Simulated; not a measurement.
Band offsets of ZnSe less ZnS at a (110) junction, both in the zinc blende type on the lattice of ZnSe, plain interfaces, from a superlattice of 4 layers of ZnS and 12 of ZnSe relaxed at PBE. Every level ran on that geometry; hybrids on coarser meshes.

Values marked by level come from PBE (plane waves to 420 eV, PAW); r2SCAN (plane waves to 500 eV, PAW); HSE06 (plane waves to 420 eV, PAW); HSE06 with spin-orbit coupling (plane waves to 420 eV, PAW). Geometries and values that name no level are of the first. Values not marked SOC have no spin–orbit coupling; PBE gaps are too small against experiment. Its k-point mesh 6×4×1, Fermi–Dirac width 0.01 eV. HSE06 ran on meshes of its own (5×4×5, 4×3×1, 4×3×5, 4×3×4); its edges and gaps are taken over the mesh and over extra points off it, mostly where PBE has its edges.

| level | valence offset (eV) | conduction offset (eV) | alignment |
|---|---|---|---|
| PBE | +0.29 | +0.06 | – |
| r2SCAN | +0.29 | +0.12 | – |
| HSE06 edges, PBE line-up | … | … | – |
| HSE06 | … | … | – |
| HSE06+SOC | … | … | – |

Q: Fill in the missing entries.

A: 
- HSE06 edges, PBE line-up, valence offset (eV): +0.35
- HSE06 edges, PBE line-up, conduction offset (eV): +0.08
- HSE06, valence offset (eV): +0.38
- HSE06, conduction offset (eV): +0.11
- HSE06+SOC, valence offset (eV): +0.52
- HSE06+SOC, conduction offset (eV): +0.11

Against the last row, PBE's valence offset differs by -0.23 eV and its conduction offset by -0.05 eV (PBE less that row).
